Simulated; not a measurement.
Worked sum: adsorption energy of HBr on slab B, per molecule

We look at the adsorption energy of HBr on slab B, per molecule. Reaction: cell B + HBr (gas) → cell A. A negative value means that the right-hand side lies lower.

A: a slab of SnO2 (rutile, P4₂/mnm) cut along (110), 38 atoms, rectangular cell of 6.48 × 6.83 Å (44.2 Å²), symmetry Pm within 0.02 Å, 11.5 Å thick under 17 Å of vacuum, in-plane vectors held at the crystal's; planes from bottom to top: O2 | Sn4O4 | O2 × 2 | Sn4O4 | O2 × 2 | Sn4O4 | O2 | HBr, its two faces unlike (dipole correction applied); added, foreign or displaced atoms, above the top plane: HBr bound through Br to 1 Sn at 3.10 Å; against B it holds HBr more, on a cell with two atoms a plane. Spin state of A with PBE: run without spin.

B: a slab of SnO2 (rutile, P4₂/mnm) cut along (110), 36 atoms, rectangular cell of 6.48 × 6.83 Å (44.2 Å²), symmetry Pmmm within 0.02 Å, 9.5 Å thick under 16 Å of vacuum, in-plane vectors held at the crystal's; planes from bottom to top: (O2 | Sn4O4 | O2) × 3; all atoms within 0.5 Å of the crystal's sites, in a cell too small to show a reconstruction; spin state with PBE: run without spin.

Method: PAW, neutral cells at 0 K with nuclei at rest, on structures from PBE. The program runs with its PAW set soft_1. Other levels take these structures. The lattices are those relaxed with PBE, so at other levels the solids can be strained, which adds to the spread. Larger cells are relaxed from a start prepared with the learned potential CHGNet, on a coarser mesh till forces fall under 0.03 eV/Å, which some starts already meet. A dispersion term (D3(BJ), or D4 for r2SCAN) was computed beside these levels and is taken off wherever the name lacks it. Space groups of crystals are read within 0.01 Å. The runs are scalar-relativistic, without spin-orbit coupling. Cell A has symmetry Pm within 0.02 Å and got no random move, so less symmetric positions, which may lie lower, weren't tried.

Total energies of the cells in eV, at zero smearing width. They compare only within one column; the weights balance every element.

| cell | atoms | weight | r2SCAN | r2SCAN+D4 |
|---|---|---|---|---|
| A: SnO2(110) slab with HBr | 38 | +1 | -88917.01957 | -88919.77928 |
| B: SnO2(110) slab | 36 | −1 | -86107.49003 | -86110.12664 |
| HBr (gas) | 2 | −1 | -2809.16500 | -2809.16669 |

r2SCAN: (-88917.01957) − (-86107.49003) − (-2809.16500) = -0.365 eV.

r2SCAN+D4: (-88919.77928) − (-86110.12664) − (-2809.16669) = -0.486 eV.

What follows from the r2SCAN value: Per mole of the reaction as written, -0.365 eV × 96.485 = -35.2 kJ.

If desorption has no barrier beyond this energy and an assumed prefactor of 10^13 s⁻¹, the residence time 10^-13 s × exp(0.36 eV/k_BT) is 1.1×10^-7 s at 300 K and 1.1×10^-10 s at 600 K.
